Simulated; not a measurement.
SiH3 on monolayer 1H MoS2, one in a 3x3 cell, started at the site 'top S'

Host crystal: monolayer 1H MoS2, with a band gap (PBE, scalar-relativistic without spin-orbit coupling).

Method: PBE (plane waves to 420 eV, PAW).

Model: 31-atom slab, 2x2x1 mesh, Fermi-Dirac 0.01 eV, dipole correction, 1 atoms held, the rest relaxed; no symmetry held; spin-polarised, no spin-orbit, no U, no dispersion correction. The starting moment vanished. At the end it is bonded to S. In PBE it is, or lies within 0.03 eV of, the lowest of the starts that converged.

```yaml
adsorption energy against SiH4(g) − ½ H2(g): 1.36 eV
change_of_the_step_from_the_bottom_to_the_top_vacuum_level_against_the_clean_slab: -1.00 eV
energy_released_by_relaxation: 0.092 eV
height of the binding atom over the mean of the host atoms within 0.3 Å of the top one: 2.152 Å
magnetic_moment_of_the_cell: 0.00 μB
nearest_host_atoms_of_the_binding_atom: S at 2.21 Å, S at 3.85 Å, S at 3.85 Å
largest_move_of_a_host_atom: 0.06 Å
cost: around 50 core-minutes (rough)
```

A negative adsorption energy means that the adsorbate is more stable on the surface than in its reference.
